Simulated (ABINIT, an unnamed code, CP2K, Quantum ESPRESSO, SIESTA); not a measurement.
# Code comparison for YB2 (P6/mmm, 3 atoms in the cell)

Self-consistent single point.

```yaml
crystal:
  lattice:
    - [3.30084, 0.00000, 0.00000]
    - [-1.65042, 2.85861, 0.00000]
    - [0.00000, 0.00000, 3.86250]
  atoms:
    - { symbol: Y, position: [0.00000, 0.00000, 0.00000] }
    - { symbol: B, position: [0.33333, 0.66667, 0.50000] }
    - { symbol: B, position: [0.66667, 0.33333, 0.50000] }
```

Shared settings, as the unnamed code writes them: kpoints.mp_grid.grid = 8 8 6; scf.occupations.method = fermi_dirac; scf.occupations.width = 0.1 eV. Potentials and cutoffs stand in the table.

```
code                                                                                                                                 model  pressure (GPa)       cutoff
----------------  ------------------------------------------------------------------------------------------------------------------------  --------------  -----------
SIESTA            LDA PW92, numerical atomic orbitals DZP, PseudoDojo LDA standard norm-conserving potentials (rewritten from UPF to PSML)           -8.88  grid 400 Ry
Quantum ESPRESSO                                                                      LDA (PZ), PSlibrary ultrasoft (LDA) pseudopotentials           -7.04        50 Ry
ABINIT                                                                                                  LDA (PW92), PAW (JTH v2.0 LDA PAW)           -8.38        20 Ha
CP2K                                                  LDA (Pade form), GPW, DZVP-MOLOPT-SR-GTH basis, GTH-PADE potentials (GTH_POTENTIALS)           -8.18  grid 500 Ry
unnamed                                                                                                LDA (PW92), PAW files made with PBE           -8.26       420 eV
```

The spread over the programs that give each value: pressure within 1.84 GPa.

SIESTA and CP2K use small atom-centred bases, whose incompleteness enters pressures, forces and empty levels differently from a plane-wave cutoff. The unnamed code's pressure is given at a fixed set of plane waves, as the other plane-wave codes print theirs; with its correction for the finite basis it is -8.18 GPa. The same LDA comes in different parametrisations, which differ slightly. In the pressure, Quantum ESPRESSO (by 1.22) lies more than 1 GPa from the median of the plane-wave programs.

The starting cell comes from a database of computed structures (which also holds hypothetical and non-ambient phases and stackings), without a prior relaxation at this level.

Left out of this page: GPAW, Elk and FLEUR (not drawn, or without a comparable value).

Keys are those of the unnamed code.
